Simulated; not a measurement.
**Defect calculation: Sn on the Ga site in metastable alpha Ga2O3**

The numbers are results of PBE, PAW (plane waves to 420 eV), not measurements. The supercell holds 120 host sites (2×2×1 repeats of the unit cell), with a 2×2×2 Γ-centred k-point sampling for the final energies. Site at the start: the Ga site. Finite-size correction: monopole term and site-potential alignment. Dielectric constants: PBE linear response of the host. Host gap at this level: 2.40 eV. A cell of this size leaves errors of a few tenths of an eV. Levels are measured in PBE's own, too narrow, gap. Spin–orbit coupling is left out. Each state is the lowest found from its start.

Formation energies E_f are given with the Fermi level at the valence-band maximum. Chemical conditions: O-rich (Δμ(Ga) = -4.48 eV, Δμ(Sn) = -4.88 eV, bounded by SnO2 (Pnnm); only phases computed here count, gases as isolated molecules at 0 K). Reference phases: Ga: alpha gallium, Sn: beta tin.

Charges from +1 to −1 were run; one beyond them could lie lower near a band edge.

| charge | moment (μB) | point group | largest move off a lattice site (Å) | image correction with alignment (eV) | E_f, O-rich (eV) |
|---|---|---|---|---|---|
| +1 | not spin-polarised | C3 | 0.12 | 0.23 | -0.55 |
| 0* | quenched | C3 | 0.11 | – | – |
| −1† | not spin-polarised | – | 0.10 | -0.08 | – |

* At this level the carrier isn't localised at the defect: at charge 0 electrons occupy the conduction band. Such a state is shallow or no state of the defect, and this cell gives it no level.

† Not settled in this cell, so no level is given: charge −1: carriers not clearly localised, level within 0.1 eV of a band edge or past it.

Point groups are those of the whole cell at tolerances of 0.03 and 0.1 Å ("near" where only the looser one holds); none is given for unsettled states.

Starting moments that weren't kept: charge 0 began with 1 μB and ended with 0.0.

Flagged in the runs: a host whose relaxation on this sampling wasn't shown to rest.
